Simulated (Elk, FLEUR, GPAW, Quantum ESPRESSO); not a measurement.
# EuO (Fm-3m, 2 atoms in the cell) computed with different codes at matched settings

Self-consistent single point.

```
EuO
1.0
    0.00000     2.57283     2.57283
    2.57283     0.00000     2.57283
    2.57283     2.57283     0.00000
Eu O
1 1
Direct
  0.00000   0.00000   0.00000
  0.50000   0.50000   0.50000
```
Moments meant for the start (each program seeds them in its own way; μB, in the order of the atoms Eu O): 7.0 0.0.

Shared settings, as Quantum ESPRESSO writes them: occupations = smearing; smearing = fermi-dirac; degauss = 0.0099958 Ry; nspin = 2; K_POINTS = automatic 9 9 9 0 0 0. Potentials and cutoffs stand in the table.

```json
[
 {"code": "GPAW", "model": "LDA (Perdew-Wang 92), GPAW PAW datasets LDA (gpaw-data 1.0.1)", "size of the net moment (μB/atom)": "3.44", "cutoff": "950 eV"},
 {"code": "FLEUR", "model": "LDA (Perdew-Zunger), all-electron FLAPW (FLEUR), scalar-relativistic valence", "size of the net moment (μB/atom)": "3.43", "cutoff": "Kmax 3.8 1/bohr"},
 {"code": "Quantum ESPRESSO", "model": "LDA (PZ), SSSP 1.1.2 efficiency (PBE) pseudopotentials", "size of the net moment (μB/atom)": "3.42", "cutoff": "55 Ry"},
 {"code": "Elk", "model": "LDA (PW92), all-electron FP-LAPW, Elk's shipped species files, APW+lo basis with extra local orbitals", "size of the net moment (μB/atom)": "3.45", "cutoff": "rgkmax 8"}
]
```

On GPAW's run: spin-orbit coupling is off. With one magnetic atom in the cell only a parallel order is possible. With U or open f shells several self-consistent states can exist. The f electrons are in the valence without U or exact exchange, which can misplace them near the Fermi level. Spin-orbit terms, which matter for f shells, are left out.

The spread over the programs that give each value: size of the net moment within 0.03 μB/atom.

FLEUR and Elk treat all electrons, but the usual bases taken here (sphere radii, linearisation, local orbitals, empty states) were not tested for convergence, so the values are no reference for the others. The same LDA comes in different parametrisations, which differ slightly.

The starting cell comes from a database of computed structures (which also holds hypothetical and non-ambient phases and stackings), without a prior relaxation at this level. Its lattice was rescaled by a random factor within 2.5 % of one.

Left out of this page: unnamed code (with a known weakness of the program).
